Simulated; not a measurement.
Related cells compared by their work function (top / bottom face where they differ).

Cell A: a slab of ScAl3 (Cu3Au type, Pm-3m) cut along (100), 14 atoms, square cell of 4.11 Å (16.9 Å²), symmetry P4/mmm, 12.4 Å thick under 16 Å of vacuum, in-plane vectors held at the crystal's; planes from bottom to top: ScAl | Al2 | ScAl | Al2 | ScAl | Al2 | ScAl; all atoms within 0.5 Å of the crystal's sites, so no reconstruction; spin state with PBE: run without spin, k-point mesh 11×11×1.
```
CELL_PARAMETERS angstrom
      4.10685     0.00000     0.00000
      0.00000     4.10685     0.00000
      0.00000     0.00000    28.32056
ATOMIC_POSITIONS crystal
  Sc 0.00000 0.00000 0.28123
  Al 0.50000 0.00000 0.35348
  Al 0.00000 0.50000 0.35348
  Al 0.50000 0.50000 0.28422
  Sc 0.00000 0.00000 0.42686
  Al 0.50000 0.00000 0.50000
  Al 0.00000 0.50000 0.50000
  Al 0.50000 0.50000 0.42742
  Sc 0.00000 0.00000 0.57314
  Al 0.50000 0.00000 0.64652
  Al 0.00000 0.50000 0.64652
  Al 0.50000 0.50000 0.57258
  Sc 0.00000 0.00000 0.71877
  Al 0.50000 0.50000 0.71578
```

Cell B: a slab of ScAl3 (Cu3Au type, Pm-3m) cut along (100), 14 atoms, square cell of 4.11 Å (16.9 Å²), symmetry P4/mmm, 12.5 Å thick under 16 Å of vacuum, in-plane vectors held at the crystal's; planes from bottom to top: Al2 | ScAl | Al2 | ScAl | Al2 | ScAl | Al2; all atoms within 0.5 Å of the crystal's sites, so no reconstruction; spin state with PBE: run without spin, k-point mesh 11×11×1.
```
CELL_PARAMETERS angstrom
      4.10685     0.00000     0.00000
      0.00000     4.10685     0.00000
      0.00000     0.00000    28.32056
ATOMIC_POSITIONS crystal
  Al 0.50000 0.00000 0.28014
  Al 0.00000 0.50000 0.28014
  Sc 0.00000 0.00000 0.35492
  Al 0.50000 0.00000 0.42702
  Al 0.00000 0.50000 0.42702
  Al 0.50000 0.50000 0.35306
  Sc 0.00000 0.00000 0.50000
  Al 0.50000 0.00000 0.57298
  Al 0.00000 0.50000 0.57298
  Al 0.50000 0.50000 0.50000
  Sc 0.00000 0.00000 0.64508
  Al 0.50000 0.00000 0.71986
  Al 0.00000 0.50000 0.71986
  Al 0.50000 0.50000 0.64694
```

Plane-wave PAW calculations with the program, its default PAW set, cutoff 420 eV, 500 eV for r2SCAN. The structures are at rest with PBE, within the held lattices; other levels are single points on them. Neutral cells; Fermi-Dirac smearing of at most 0.10 eV in the solids, energies taken to zero width. The lattices are those relaxed with PBE, so at other levels the solids can be strained, which adds to the spread. No structure search was made; lower ones may exist. No correction for cell size. A dispersion term ran beside these levels; it doesn't touch the electrons. Vacuum level less Fermi level; the slabs are metallic.

Problem. Predict the work function (top / bottom face where they differ) (eV) of each cell with PBE.

Solution. 
```
cell   PBE
----  ----
A     3.70
B     4.32
```

With PBE the top face's value of B exceeds that of A by 0.62 eV.

Problem. How do the other levels compare?

Solution. 
| cell | r2SCAN |
|---|---|
| A | 3.73 |
| B | 4.39 |

With r2SCAN the top face's value of B exceeds that of A by 0.66 eV.
